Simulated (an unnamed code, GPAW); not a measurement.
An unnamed-code input for a self-consistent single point of ScHg3 (P6_3/mmc, 8 atoms in the cell) (DFT, LDA (PW92), plane waves, PAW files made with PBE):

Unnamed-code input:
```yaml
crystal:
  lattice:
    - [6.254566, 0.000000, 0.000000]
    - [-3.127283, 5.416612, 0.000000]
    - [0.000000, 0.000000, 4.702964]
  atoms:
    - { symbol: Sc, position: [0.666667, 0.333333, 0.750000] }
    - { symbol: Sc, position: [0.333333, 0.666667, 0.250000] }
    - { symbol: Hg, position: [0.661410, 0.830705, 0.750000] }
    - { symbol: Hg, position: [0.338590, 0.169295, 0.250000] }
    - { symbol: Hg, position: [0.830705, 0.661410, 0.250000] }
    - { symbol: Hg, position: [0.169295, 0.338590, 0.750000] }
    - { symbol: Hg, position: [0.169295, 0.830705, 0.750000] }
    - { symbol: Hg, position: [0.830705, 0.169295, 0.250000] }
kpoints:
  mp_grid: { grid: [4, 4, 5] }
hamiltonian:
  xc: lda
  pseudopotentials: { paw: { folder: ./paw }, kind: paw }
scf:
  occupations: { method: gaussian, width: 0.1 }
output:
  forces: true
  eigenvalues: true
  stress: true
```

### Question
Translate this input to GPAW.

### Answer
This is the input that was run; spellings and numerical settings could be chosen otherwise.

```python
from ase import Atoms
from ase.units import GPa
from gpaw import GPAW

atoms = Atoms(['Sc', 'Sc', 'Hg', 'Hg', 'Hg', 'Hg', 'Hg', 'Hg'],
              cell=[[6.254566, 0.000000, 0.000000],
                    [-3.127283, 5.416612, 0.000000],
                    [0.000000, 0.000000, 4.702964]],
              scaled_positions=[[0.666667, 0.333333, 0.750000],
                                [0.333333, 0.666667, 0.250000],
                                [0.661410, 0.830705, 0.750000],
                                [0.338590, 0.169295, 0.250000],
                                [0.830705, 0.661410, 0.250000],
                                [0.169295, 0.338590, 0.750000],
                                [0.169295, 0.830705, 0.750000],
                                [0.830705, 0.169295, 0.250000]],
              pbc=True)

calc = GPAW(mode={'name': 'pw', 'ecut': 800},
            xc='LDA',
            kpts={'size': (4, 4, 5), 'gamma': True},
            occupations={'name': 'methfessel-paxton', 'width': 0.1, 'order': 0},
            nbands=-14,
            convergence={'density': 1e-05, 'energy': 1e-05},
            symmetry={'symmorphic': False, 'tolerance': 0.0005},
            maxiter=150,
            txt='-')

atoms.calc = calc

energy = atoms.get_potential_energy()
print('Energy (eV):', round(energy, 6))
forces = atoms.get_forces()
print('Forces (eV/Ang):')
print(forces.round(5))
stress = atoms.get_stress()
print('Stress (GPa, Voigt):', (stress / GPa).round(4))
```

Basis settings and potentials, where a program has them, do not carry over. This input uses DFT LDA (Perdew-Wang 92), plane waves, GPAW PAW datasets LDA (gpaw-data 1.0.1). LDA parametrisations can differ slightly between programs.

The starting cell comes from a database of computed structures (which also holds hypothetical and non-ambient phases and stackings), without a prior relaxation at this level. Its lattice was rescaled by a random factor within 2.5 % of one. For this run, on top of that: lattice scaled by 0.98.
